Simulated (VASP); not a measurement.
HgS: stress against strain

HgS (zinc blende, F-43m, 25.515 Å³/atom and stress up to 0.01 GPa in the relaxed cell, cube axes along x, y and z) under an equal strain ε along x and y, with z held. PBEsol in VASP (plane waves, PAW), 480 eV, 10×10×10 Γ-centred mesh, Methfessel-Paxton smearing 0.10 eV; ions are relaxed, or left where forces stay under 0.02 eV/Å, within the symmetry of each cell. Stress is positive for a compressed cell.

Here s stands for strain and y for stress xx.

| strain (%) | stress xx (GPa) |
|---|---|
| -3.00 | ? |
| -1.50 | 2.02 |
| -1.00 | 1.31 |
| -0.50 | 0.64 |
| 0.00 | -0.01 |
| 0.50 | -0.63 |
| 1.00 | -1.21 |
| 1.50 | -1.77 |

Using a straight line, estimate the missing y at s = -3.00 from the other rows, showing the fit.

Means: s 0, y 0.050. About the means, the sum of products is -8.8400 and the sum of squares of s is 7.0000; the slope is their ratio. Least squares gives y = 0.050 - 1.2629·s. Residuals (row less fit): 0.076, -0.003, -0.041, -0.060, -0.049, 0.003, 0.074; standard error 0.062 (degrees of freedom: 5). The slope gives the elastic constants C11 + C12 = 126 ± 2 GPa (± standard error of the fit, which holds the terms cut off). At the withheld row, y = 0.050 - 1.2629 × (-3.0) = 3.839 GPa. The calculation gives 4.35 GPa, 0.511 GPa above the prediction (8.3 % of the range of y in the table). The row lies outside the fitted rows, so this is an extrapolation. From the scatter of the fitted rows alone, a prediction at this place has a standard error of 0.096 GPa, so the miss is 5.3 times that.

A polynomial of degree 2 through the 12 other runs of the series gives 4.32 there, so most of the miss is curvature that the fit leaves out. This level leaves no gap over 0.05 eV at strain -3.00, -1.50, -1.00, -0.50, 0.00, 0.50, 1.00, 1.50 %. Spin-orbit coupling is left out, which can shift these values for the heavy elements here. HgS is here metacinnabar; cinnabar is the stable form. Rows are the converged runs of the series near zero and its far end, less any whose ions stayed unrelaxed beside relaxed ones; series whose fitted rows scatter by over a few per cent of the range, as at a crossing or softening among them, aren't shown in this form. Most that stay on the fit to the last digits aren't either.
